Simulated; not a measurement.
Given:

```xyz
3
Lattice="0.0611 3.1865 3.1817 3.1815 0.0240 3.2188 3.2379 3.2799 -0.0323" Properties=species:S:1:pos:R:3 pbc="T T T"
Ge     0.0000     0.0000     0.0000
Mg     1.6238     1.6198     1.5851
Mg     4.8568     4.8707     4.7831
```

No spin polarisation.

All numbers come from r2SCAN, PAW, 500 eV (no spin-orbit coupling). Settings: 9×9×9 k-points, 0.05 eV Fermi–Dirac smearing.

Problem. Predict the band gap.

Solution. 0.25 eV.

Problem. Estimate the pressure (mean of the normal stresses, compression positive).

Solution. -1.01 GPa.

The cells carry an imposed strain or load. Stability against distortions was not tested. The cell was made from Mg$_{2}$Ge in the anti-fluorite structure (space group Fm-3m, No. 225) by this change: strain tensor (xx, yy, zz, yz, xz, xy) = (−0.14, +1.18, +1.03, −1.09, +0.08, +1.85) %. The zero or small gap of Mg2Ge under strain tensor (xx, yy, zz, yz, xz, xy) = (−0.14, +1.18, +1.03, −1.09, +0.08, +1.85) % can change with the level of theory.
